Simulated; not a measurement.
CsCl-type BaS (model structure): equilibrium lattice constant a by level of theory

No measured value is used here.

| level (code) | value (Å) |
|---|---|
| LDA | 3.731 |
| PBE | 3.841 |
| PBEsol | 3.770 |
| r²SCAN | [?] |
| HSE06 | 3.823 |

Question: Fill in the missing entries.

Answer: 
- r²SCAN, value (Å): 3.835

HSE06: hybrids on metals are sensitive to the k mesh and can open a false gap. K meshes differ between the levels. The program's density-functional and Hartree–Fock values are scalar-relativistic unless marked +SOC, with PAW data made under PBE.

A model structure was made by putting elements into a prototype or built by hand; it is no filed structure, need not be a known phase, and can be a saddle point held by its symmetry.
